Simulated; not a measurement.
**Worked sum: formation energy of LaB6 (Pm-3m) from the elements**

This concerns the formation energy of LaB6 (Pm-3m) from the elements. Reaction: La (P6₃/mmc) + 6 B (R-3m) → LaB6 (Pm-3m). The sign is products less reactants. The value is per atom of the solid.

LaB6 (Pm-3m), 7 atoms in the cell. Conventional cell: a = 4.155 Å, b = 4.155 Å, c = 4.155 Å, α = 90.00°, β = 90.00°, γ = 90.00°.

The program with PAW potentials; structures come from PBE relaxations, nuclei static, no net charge. The program runs with its default PAW set. Other levels take these structures. The lattices are those relaxed with PBE, so at other levels the solids can be strained, which adds to the spread. A dispersion term (D3(BJ), or D4 for r2SCAN) was computed beside these levels and is taken off wherever the name lacks it. Spin-orbit coupling is left out.

Total energies of the cells in eV, at zero smearing width. They compare only within one column; the weights balance every element.

| cell | atoms | weight | PBE | PBEsol |
|---|---|---|---|---|
| LaB6 (Pm-3m) | 7 | +4 | -7189.51121 | -7081.22734 |
| La (P6₃/mmc) | 4 | −1 | -25000.38286 | -24645.00903 |
| B (R-3m) | 12 | −2 | -1870.97243 | -1832.00846 |

PBE: 4 × (-7189.51121) − (-25000.38286) − 2 × (-1870.97243) = -15.717 eV; dividing by 28 atoms gives -0.56 eV/atom.

PBEsol: 4 × (-7081.22734) − (-24645.00903) − 2 × (-1832.00846) = -15.883 eV; dividing by 28 atoms gives -0.57 eV/atom.

What follows from the PBE value: A formula unit of LaB6 has 7 atoms, so it forms with -0.5613 × 7 = -3.929 eV, or -379.1 kJ/mol at 96.485 kJ/mol per eV.
